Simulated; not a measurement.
For antifluorite Li₂Te, PBEsol+SOC (PAW) gives:

* **lattice constant a**: 6.445 Å
* **bulk modulus B0**: 27.1 GPa
* **band gap at the measured cell**: 2.12 eV

Problem. What does PBE0 (plane waves, PAW) give for the same quantities?

Solution. 
- lattice constant a: 6.482 Å (rises by 0.6 %)
- bulk modulus: 27.5 GPa (grows by 1.5 %)
- band gap at the measured cell: 3.84 eV (increases by 1.72 eV)

For comparison: lattice constant a 6.517 Å (measured, temperature not stated, no zero-point or thermal correction; as tabulated in Syrotyuk et al. (2015), arXiv:1510.06546).

Changes are worked out from the printed values.

Unless a cell is named, each level is at its own relaxed cell (PBEsol+SOC 22.31, PBE0 22.69 Å³/atom).

Levels without +SOC have no spin–orbit coupling; where heavier elements are present it shifts gaps, mostly down, and can invert bands. Density-functional gaps are differences of (generalised) Kohn–Sham levels.

The program's density-functional and Hartree–Fock values are scalar-relativistic unless marked +SOC, with PAW data made under PBE.
